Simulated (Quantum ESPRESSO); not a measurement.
Quantum ESPRESSO run on a (100) slab of CaO (cut from a parent of space group no. 225; 8 atoms in the cell): self-consistent single point.

Method: PBE, GBRV 1.5 ultrasoft (PBE) pseudopotentials (plane waves; Quantum ESPRESSO).

The change in words: vacuum of 5 angstrom (first run: 14 Å). Reference geometry:
```yaml
crystal:
  lattice:
    - [3.41139, 0.00000, 0.00000]
    - [-3.41139, 3.41139, 0.00000]
    - [0.00000, 0.00000, 21.23662]
  atoms:
    - { symbol: Ca, position: [0.00000, 0.00000, 0.44321] }
    - { symbol: Ca, position: [0.00000, 0.50000, 0.32962] }
    - { symbol: Ca, position: [0.00000, 0.00000, 0.67038] }
    - { symbol: Ca, position: [0.00000, 0.50000, 0.55679] }
    - { symbol: O, position: [0.00000, 0.00000, 0.32962] }
    - { symbol: O, position: [0.00000, 0.50000, 0.44321] }
    - { symbol: O, position: [0.00000, 0.00000, 0.55679] }
    - { symbol: O, position: [0.00000, 0.50000, 0.67038] }
```

Reference input (self-consistent single point, DFT, PBE, plane waves, GBRV 1.5 ultrasoft (PBE) pseudopotentials): ecutwfc = 40 Ry; ecutrho = 200 Ry; occupations = smearing; smearing = fermi-dirac; degauss = 0.00147 Ry; mixing_mode = local-TF; potentials = {Ca: ca_pbe_v1.uspp.F.UPF, O: o_pbe_v1.2.uspp.F.UPF}; K_POINTS = automatic 5 5 1 0 0 0; conv_thr = 1e-11 Ry; mixing_beta = 0.4. This run's input differs from it in these lines:

```diff
@@ -30,12 +30,12 @@
   -3.4113870000     3.4113870000     0.0000000000
-   0.0000000000     0.0000000000    21.2366170000
+   0.0000000000     0.0000000000    12.2366320000
 ATOMIC_POSITIONS angstrom
-Ca    0.0000000000    0.0000000000    9.4122173107
-Ca   -1.7056935000    1.7056935000    6.9999924589
-Ca    0.0000000000    0.0000000000   14.2366245411
-Ca   -1.7056935000    1.7056935000   11.8243996893
-O     0.0000000000    0.0000000000    6.9999924589
-O    -1.7056935000    1.7056935000    9.4122173107
-O     0.0000000000    0.0000000000   11.8243996893
-O    -1.7056935000    1.7056935000   14.2366245411
+Ca    0.0000000000    0.0000000000    4.9122246036
+Ca   -1.7056935000    1.7056935000    2.5000051008
+Ca    0.0000000000    0.0000000000    9.7366268992
+Ca   -1.7056935000    1.7056935000    7.3244073964
+O     0.0000000000    0.0000000000    2.5000051008
+O    -1.7056935000    1.7056935000    4.9122246036
+O     0.0000000000    0.0000000000    7.3244073964
+O    -1.7056935000    1.7056935000    9.7366268992
 K_POINTS automatic
```

Output (repeated stretches shortened):

```
     Self-consistent Calculation

     iteration #  1     ecut=    40.00 Ry     beta= 0.40

---- Real-time Memory Report at c_bands before calling an iterative solver
           190 MiB given to the printing process from OS
            61 MiB allocation reported by mallinfo(arena+hblkhd)
------------------

     total energy              =    -430.02522588 Ry
     estimated scf accuracy    <       2.44960566 Ry

     iteration #  2     ecut=    40.00 Ry     beta= 0.40

---- Real-time Memory Report at c_bands before calling an iterative solver
           224 MiB given to the printing process from OS
   [... lines left out ...]

---- Real-time Memory Report at c_bands before calling an iterative solver
           234 MiB given to the printing process from OS
            88 MiB allocation reported by mallinfo(arena+hblkhd)
------------------

     total energy              =    -429.98670434 Ry
     estimated scf accuracy    <          2.0E-11 Ry

     iteration # 21     ecut=    40.00 Ry     beta= 0.40

---- Real-time Memory Report at c_bands before calling an iterative solver
           234 MiB given to the printing process from OS
            88 MiB allocation reported by mallinfo(arena+hblkhd)
------------------
     End of self-consistent calculation

     the Fermi energy is     6.5998 ev

!    total energy              =    -429.98670434 Ry
     estimated scf accuracy    <          2.1E-12 Ry
     smearing contrib. (-TS)   =       0.00000000 Ry
     internal energy E=F+TS    =    -429.98670434 Ry

     convergence has been achieved in  21 iterations

     Forces acting on atoms (cartesian axes, Ry/au):

     atom    1 type  1   force =     0.00000000    0.00000000   -0.00422868
     atom    2 type  1   force =     0.00000000    0.00000000    0.00031279
     atom    3 type  1   force =     0.00000000    0.00000000   -0.00031279
     atom    4 type  1   force =     0.00000000    0.00000000    0.00422868
     atom    5 type  2   force =     0.00000000    0.00000000    0.00659653
   [... lines left out ...]

     Total force =     0.014322     Total SCF correction =     0.000007

          total   stress  (Ry/bohr**3)                   (kbar)     P=      -24.77
  -0.00021302   0.00000000   0.00000000          -31.34        0.00        0.00
   0.00000000  -0.00021302   0.00000000            0.00      -31.34        0.00
   0.00000000   0.00000000  -0.00007905            0.00        0.00      -11.63

   JOB DONE.
```

The run converged in 21 iterations. Against the reference run the free energy drops by 1.7 meV/atom, the largest force goes from 0.193 to 0.170 eV/Å and the gap on the mesh goes from 2.892 to 2.628 eV.

The starting cell has typed, rounded lattice constants, without a prior relaxation at this level. The slab is cut from that crystal, and its faces are unrelaxed. Its lattice was rescaled by up to half a per cent. Spin polarisation is off, though cut faces can carry moments; a gap of a slab can lie between surface states.

Cost on one core of a shared machine: roughly 60 s.
